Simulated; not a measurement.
The reference is Nb in the bcc (W type) structure (space group Im-3m, No. 229; a = 3.3045 Å; relaxed with 0.1 eV smearing). Axes: x, y, z lie along the cube axes.

The values are results of r2SCAN, without spin-orbit coupling, not measurements.

Before the change:

| Quantity | Value |
|---|---|
| Pressure | 0.0 GPa |

Now apply this change: compressive biaxial strain of 1.25 % in the plane normal to [111], as in epitaxy on a mismatched substrate; the out-of-plane cell vector and the atoms relax.

What does the calculation give for the energy relative to the base, out-of-plane strain and pressure after the change?

The energy goes up by 1.3 meV/atom; the out-of-plane strain comes out as +2.15 %; the pressure (mean of the normal stresses, compression positive) goes from zero to 0.7 GPa.

No phonon test of stability was made. The final runs are not spin-polarised.
